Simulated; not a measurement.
Base system: TiB2 (space group P6/mmm, No. 191; a = 3.0320 Å, c = 3.2244 Å). Axes: x lies along a and z along c of the hexagonal cell.

Method: DFT with PBE, PAW potentials and a 420 eV plane-wave cutoff, scalar-relativistic without spin-orbit coupling.

Strains are applied to the cell and any free atomic positions relax; under biaxial strain the out-of-plane vector relaxes too.

One change was made to it. Results:

```json
[
 {"quantity": "pressure (mean of the normal stresses, compression positive)", "base": "0.0 GPa", "after": "25.0 GPa"},
 {"quantity": "band gap", "base": "zero", "after": "zero"},
 {"quantity": "shortest interatomic distance", "base": "1.751 Å", "after": "1.669 Å"}
]
```

Problem. Which of these changes matches the shifts?
(A) biaxial strain −0.84 %, plane normal [001], relaxed out of plane
(B) tensor shear ε_yz = +0.79 %
(C) biaxial strain +0.84 %, plane normal [001], relaxed out of plane
(D) biaxial strain −4.64 %, plane normal [001], relaxed out of plane
(E) tensor shear ε_yz = −0.99 %

Solution. D, biaxial strain −4.64 %, plane normal [001], relaxed out of plane. For comparison, the pressure in the other runs: tensor shear ε_yz = −0.99 % gives 0.1 GPa; biaxial strain −0.84 %, plane normal [001], relaxed out of plane gives 3.9 GPa; biaxial strain +0.84 %, plane normal [001], relaxed out of plane gives -3.6 GPa; tensor shear ε_yz = +0.79 % gives 0.1 GPa.

Without a gap, meshes like the base's 18×18×14 leave anisotropic stresses uncertain by several tenths of a GPa, and small strain energies with them. No phonon test of stability was made. The final runs are not spin-polarised.
